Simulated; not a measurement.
Defect: interstitial Li in LiTaO3 (R3c), charge state +1. These are PBE, PAW (plane waves to 420 eV) values and carry that method's errors.

Cell of 120 host sites held at the relaxed PBE lattice; the Γ point alone; Fermi-Dirac width 0.01 eV, spin-restricted; finite-size errors left in. No zero-point or tunnelling terms. Spin-orbit coupling is left out. The charge state is imposed; whether it is stable for some Fermi level was not computed. Sites that were not tried may lie lower.

Barriers: single points on a 2×2×2 k-point mesh shifted by half a step along c at the bands' geometries.

Relaxed starting cell (atoms counted from 1):

```
CELL_PARAMETERS angstrom
     10.38265     0.00000     0.00000
     -5.19132     8.99164     0.00000
      0.00000     0.00000    13.92166
ATOMIC_POSITIONS crystal
  Li 0.99978 0.99982 0.27027
  Li 0.00055 0.49973 0.28227
  Li 0.49883 0.99907 0.28227
  Li 0.49990 0.50088 0.28218
  Li 0.33361 0.16759 0.11430
  Li 0.33308 0.66658 0.11539
  Li 0.83204 0.16612 0.11451
  Li 0.83355 0.66605 0.11440
  Ta 0.33673 0.16907 0.33180
  Ta 0.33314 0.66657 0.33511
  Ta 0.83071 0.16775 0.33197
  Ta 0.83182 0.66290 0.33184
  Ta 0.16759 0.33550 0.16810
  Ta 0.16748 0.83201 0.16813
  Ta 0.66646 0.33316 0.16438
  Ta 0.66420 0.83225 0.16810
  O  0.19224 0.18709 0.23457
  O  0.19089 0.68503 0.23599
  O  0.69169 0.18695 0.23408
  O  0.68913 0.68514 0.23513
  O  0.49483 0.30791 0.23409
  O  0.49372 0.80870 0.23597
  O  0.99558 0.31050 0.23515
  O  0.99443 0.80737 0.23452
  O  0.31452 0.00402 0.23517
  O  0.31455 0.50586 0.23601
  O  0.81252 0.00523 0.23458
  O  0.81265 0.50479 0.23410
  O  0.02305 0.17158 0.07108
  O  0.02574 0.67162 0.06818
  O  0.52454 0.17153 0.06747
  O  0.52438 0.67189 0.06824
  O  0.32795 0.35408 0.06818
  O  0.32766 0.85252 0.06821
  O  0.82807 0.35308 0.06745
  O  0.82792 0.85150 0.07103
  O  0.14705 0.47513 0.06822
  O  0.14811 0.97649 0.07103
  O  0.64656 0.47509 0.06748
  O  0.64546 0.97386 0.06817
  Li 0.33308 0.16745 0.61336
  Li 0.33311 0.66656 0.61455
  Li 0.83223 0.16566 0.61331
  Li 0.83385 0.66638 0.61333
  Li 0.16788 0.33591 0.44876
  Li 0.16765 0.83157 0.44881
  Li 0.66638 0.33320 0.45029
  Li 0.66376 0.83222 0.44895
  Ta 0.16700 0.33353 0.66653
  Ta 0.16604 0.83250 0.66667
  Ta 0.66641 0.33316 0.66784
  Ta 0.66613 0.83362 0.66655
  Ta 0.99981 0.99972 0.48688
  Ta 0.99829 0.49899 0.50066
  Ta 0.50014 0.00130 0.50067
  Ta 0.50061 0.49937 0.50069
  O  0.02340 0.35321 0.56925
  O  0.02516 0.85974 0.56924
  O  0.52467 0.35237 0.56857
  O  0.52773 0.85476 0.56800
  O  0.32650 0.47183 0.56798
  O  0.32927 0.97620 0.56925
  O  0.82720 0.47489 0.56859
  O  0.83403 0.97429 0.56923
  O  0.13977 0.16549 0.56929
  O  0.14487 0.67312 0.56799
  O  0.64722 0.17239 0.56857
  O  0.64640 0.67023 0.56930
  O  0.35777 0.33694 0.40187
  O  0.35856 0.83846 0.40283
  O  0.85753 0.33888 0.40148
  O  0.85419 0.83713 0.39894
  O  0.16252 0.01719 0.39895
  O  0.16119 0.52019 0.40283
  O  0.66264 0.02094 0.40187
  O  0.66081 0.51880 0.40149
  O  0.48076 0.14204 0.40153
  O  0.47952 0.64112 0.40284
  O  0.98242 0.14552 0.39908
  O  0.97874 0.64190 0.40189
  Li 0.16683 0.33308 0.94896
  Li 0.16579 0.83281 0.94899
  Li 0.66646 0.33320 0.94755
  Li 0.66658 0.83384 0.94903
  Li 0.99973 0.99947 0.81719
  Li 0.99951 0.49966 0.78216
  Li 0.49980 0.00015 0.78216
  Li 0.49996 0.49989 0.78203
  Ta 0.99976 0.99991 0.00660
  Ta 0.00107 0.50053 0.00005
  Ta 0.49897 0.99857 0.00005
  Ta 0.49917 0.50062 0.00013
  Ta 0.33260 0.16661 0.83379
  Ta 0.33311 0.66648 0.83352
  Ta 0.83303 0.16597 0.83383
  Ta 0.83349 0.66692 0.83378
  O  0.35746 0.01905 0.90053
  O  0.35791 0.51980 0.90129
  O  0.85957 0.02127 0.90436
  O  0.85852 0.52124 0.90152
  O  0.16128 0.13996 0.90436
  O  0.16148 0.64161 0.90126
  O  0.66225 0.14102 0.90152
  O  0.66108 0.64207 0.90053
  O  0.47827 0.33723 0.90154
  O  0.47972 0.83806 0.90130
  O  0.98057 0.33848 0.90054
  O  0.97822 0.83815 0.90439
  O  0.18058 0.00355 0.73438
  O  0.19040 0.50384 0.73481
  O  0.69143 0.00482 0.73492
  O  0.69205 0.50626 0.73488
  O  0.49323 0.18582 0.73487
  O  0.49574 0.68659 0.73484
  O  0.99598 0.17721 0.73431
  O  0.99474 0.68662 0.73492
  O  0.31285 0.30814 0.73492
  O  0.31303 0.80931 0.73492
  O  0.81372 0.30754 0.73490
  O  0.82247 0.81895 0.73446
  Li 0.99966 0.00008 0.66744
```
Cell charge +1.

End state 1 differs by these moves (Å; atoms that move under 0.08 Å are left out):

```json
[
 {"atom": "1", "element": "Li", "Δx": "0.01", "Δy": "0.00", "Δz": "0.15"},
 {"atom": "48", "element": "Li", "Δx": "0.02", "Δy": "0.01", "Δz": "-0.16"},
 {"atom": "52", "element": "Ta", "Δx": "0.00", "Δy": "0.00", "Δz": "-0.18"},
 {"atom": "53", "element": "Ta", "Δx": "0.03", "Δy": "0.01", "Δz": "0.16"},
 {"atom": "64", "element": "O", "Δx": "-0.07", "Δy": "0.04", "Δz": "-0.05"},
 {"atom": "84", "element": "Li", "Δx": "0.00", "Δy": "-0.01", "Δz": "0.48"},
 {"atom": "85", "element": "Li", "Δx": "0.00", "Δy": "0.00", "Δz": "-0.52"},
 {"atom": "89", "element": "Ta", "Δx": "0.00", "Δy": "0.00", "Δz": "-0.09"},
 {"atom": "99", "element": "O", "Δx": "-0.07", "Δy": "-0.10", "Δz": "-0.05"},
 {"atom": "104", "element": "O", "Δx": "-0.04", "Δy": "0.09", "Δz": "0.01"},
 {"atom": "106", "element": "O", "Δx": "0.10", "Δy": "-0.01", "Δz": "0.00"},
 {"atom": "109", "element": "O", "Δx": "0.10", "Δy": "0.02", "Δz": "0.01"},
 {"atom": "115", "element": "O", "Δx": "-0.05", "Δy": "0.08", "Δz": "0.02"},
 {"atom": "120", "element": "O", "Δx": "-0.11", "Δy": "-0.10", "Δz": "0.02"},
 {"atom": "121", "element": "Li", "Δx": "-2.59", "Δy": "-1.50", "Δz": "2.32"}
]
```

Q: What forward and backward barriers to end state 1 does PBE, PAW give?

A: forward 1.06 eV, backward 1.06 eV; at the saddle point atom 121 has neighbours Li at 2.02; O at 1.76, O at 1.83, O at 1.86, O at 1.96 Å. The saddle point's order was not checked.
